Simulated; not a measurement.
## Response to strain in TiB2

The reference is TiB2 (space group P6/mmm, No. 191; relaxed with 0.1 eV smearing).

```yaml
crystal:
  lattice:
    - [3.03238, 0.00000, 0.00000]
    - [-1.51619, 2.62612, 0.00000]
    - [0.00000, 0.00000, 3.22383]
  atoms:
    - { symbol: Ti, position: [0.00000, 0.00000, 0.00000] }
    - { symbol: B, position: [0.66667, 0.33333, 0.50000] }
    - { symbol: B, position: [0.33333, 0.66667, 0.50000] }
```

Cartesian axes are those of the cell as printed.

Strains are applied to the cell and any free atomic positions relax.

Method: PBE (PAW; 420 eV plane waves; no SOC).

Candidates:
(a) uniaxial strain ε_xx = +1.00 %
(b) uniaxial strain ε_xx = −1.50 %
(c) uniaxial strain ε_xx = +3.00 %
(d) uniaxial strain ε_xx = +0.50 %
(e) uniaxial strain ε_xx = +2.00 %

Notes on the quantities. energy relative to the base: free energy F.

Task: Order them by energy relative to the base, lowest first.

Result: (d) uniaxial strain ε_xx = +0.50 % (+0.4 meV/atom), (a) uniaxial strain ε_xx = +1.00 % (+1.7 meV/atom), (b) uniaxial strain ε_xx = −1.50 % (+4.0 meV/atom), (e) uniaxial strain ε_xx = +2.00 % (+6.7 meV/atom), (c) uniaxial strain ε_xx = +3.00 % (+15 meV/atom)

Whether these cells are dynamically stable was not tested. All final runs are without spin polarisation.
